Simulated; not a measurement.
Start of a relaxation of (SiC)1/(MgO)3 wurtzite (10-10) superlattice on GaN (SiC and MgO held in this type, which need not be the stable form):

```yaml
crystal:
  lattice:
    - [3.21813, 0.00000, 0.00000]
    - [0.00000, 5.24372, 0.00000]
    - [0.00000, 0.00000, 11.20950]
  atoms:
    - { symbol: Si, position: [0.00000, 0.00000, 0.00000] }
    - { symbol: C, position: [0.00000, 0.37600, 0.00000] }
    - { symbol: Si, position: [0.50000, 0.50000, 0.07742] }
    - { symbol: C, position: [0.50000, 0.87600, 0.07742] }
    - { symbol: Mg, position: [0.50000, 0.00000, 0.24015] }
    - { symbol: O, position: [0.50000, 0.37600, 0.24015] }
    - { symbol: Mg, position: [0.00000, 0.50000, 0.32545] }
    - { symbol: O, position: [0.00000, 0.87600, 0.32545] }
    - { symbol: Mg, position: [0.00000, 0.00000, 0.49606] }
    - { symbol: O, position: [0.00000, 0.37600, 0.49606] }
    - { symbol: Mg, position: [0.50000, 0.50000, 0.58136] }
    - { symbol: O, position: [0.50000, 0.87600, 0.58136] }
    - { symbol: Mg, position: [0.50000, 0.00000, 0.75197] }
    - { symbol: O, position: [0.50000, 0.37600, 0.75197] }
    - { symbol: Mg, position: [0.00000, 0.50000, 0.83727] }
    - { symbol: O, position: [0.00000, 0.87600, 0.83727] }
```

Method: PBE (plane waves to 420 eV, PAW). Scalar-relativistic, without spin–orbit coupling. Its k-point mesh 7×5×2, Fermi–Dirac width 0.01 eV.

Held fixed: cell quantities a, b, angles; free forces relaxed under 0.02 eV/Å.

Q: What does it relax into, and how much energy is released?

A: The energy falls by 1.430 eV, and the end has space group Pmn2_1, which the start had and the run cannot lower.

```yaml
crystal:
  lattice:
    - [3.21813, 0.00000, 0.00000]
    - [0.00000, 5.24372, 0.00000]
    - [0.00000, 0.00000, 11.18771]
  atoms:
    - { symbol: Si, position: [0.00000, 0.96240, 0.00097] }
    - { symbol: C, position: [0.00000, 0.31526, 0.02118] }
    - { symbol: Si, position: [0.50000, 0.46240, 0.07645] }
    - { symbol: C, position: [0.50000, 0.81526, 0.05624] }
    - { symbol: Mg, position: [0.50000, 0.99879, 0.23391] }
    - { symbol: O, position: [0.50000, 0.39459, 0.23442] }
    - { symbol: Mg, position: [0.00000, 0.51801, 0.32321] }
    - { symbol: O, position: [0.00000, 0.89762, 0.32886] }
    - { symbol: Mg, position: [0.00000, 0.01714, 0.49622] }
    - { symbol: O, position: [0.00000, 0.40019, 0.49169] }
    - { symbol: Mg, position: [0.50000, 0.51714, 0.58121] }
    - { symbol: O, position: [0.50000, 0.90019, 0.58574] }
    - { symbol: Mg, position: [0.50000, 0.01801, 0.75421] }
    - { symbol: O, position: [0.50000, 0.39762, 0.74857] }
    - { symbol: Mg, position: [0.00000, 0.49879, 0.84351] }
    - { symbol: O, position: [0.00000, 0.89459, 0.84300] }
```
